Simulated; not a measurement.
CdTe under load (space group F-43m), PBEsol with spin-orbit coupling, rigid bands. Condition of this run: hydrostatic pressure 5 GPa with spin-orbit coupling (the target of the relaxation). The zinc-blende structure is kept, though real CdTe has turned to rock salt by this pressure. Band gap 0.66 eV, N_c = 4.45e17 cm⁻³ and N_v = 1.47e19 cm⁻³ at 300 K, conductivity masses of 0.0729 mₑ (electrons) and 0.451 mₑ (holes). Take k_BT = 0.02585 eV.

Task: Find the intrinsic carrier density and the intrinsic Fermi level.

Result: n_i = √(N_c N_v) exp(−E_g/2k_BT) = 2.56e18 × exp(−12.76) = 7.3e12 cm⁻³. The level lies (k_BT/2) ln(N_v/N_c) = 45 meV from mid-gap (positive towards the conduction band). Each 0.1 eV added to the gap lowers n_i by a factor of 6.9.

Task: What thermal injection velocity √(2k_BT/πm) limits a ballistic channel?

Result: 1.99e7 cm/s for electrons and 8.01e6 cm/s for holes, a ratio of √(m_h/m_e) = 2.49, for dilute carriers.

Rigid bands with the computed gap, which PBEsol makes too small, so that n_i comes out far too high; masses take one relaxation time for all states.
